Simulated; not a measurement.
# Cs2NaBiF6: pressure series

Base system: Cs₂NaBiF₆ (space group Fm-3m, No. 225; a = 9.3522 Å).

Cell and atoms are relaxed at each pressure.

Calculations: plane-wave PAW DFT at the PBE level (unnamed code 420 eV), scalar-relativistic without spin-orbit coupling.

```json
[
 {"pressure (GPa)": "-2", "volume per atom (Å³/atom)": "22.368"},
 {"pressure (GPa)": "-1", "volume per atom (Å³/atom)": "21.250"},
 {"pressure (GPa)": "0", "volume per atom (Å³/atom)": "20.450"},
 {"pressure (GPa)": "0.3", "volume per atom (Å³/atom)": "20.253"},
 {"pressure (GPa)": "0.7", "volume per atom (Å³/atom)": "?"},
 {"pressure (GPa)": "1.5", "volume per atom (Å³/atom)": "19.544"},
 {"pressure (GPa)": "3", "volume per atom (Å³/atom)": "18.838"},
 {"pressure (GPa)": "7.5", "volume per atom (Å³/atom)": "17.358"},
 {"pressure (GPa)": "10", "volume per atom (Å³/atom)": "16.763"}
]
```

Q: Fit the third-order Birch–Murnaghan form P(V) = (3B₀/2)[(V₀/V)^(7/3) − (V₀/V)^(5/3)]·[1 + (3/4)(B₀′ − 4)((V₀/V)^(2/3) − 1)] (squares taken in P) to the rows shown and predict the withheld row.

A: Least squares on the printed values gives V₀ = 20.457 Å³/atom, B₀ = 28.9 GPa, B₀′ = 5.6; this predicts 19.997 Å³/atom, and the run gives 19.998 Å³/atom, in agreement.

Load acts through the strain it causes; cell and atoms are relaxed under it. No phonon test of stability was made. Competing high-pressure phases were not computed.
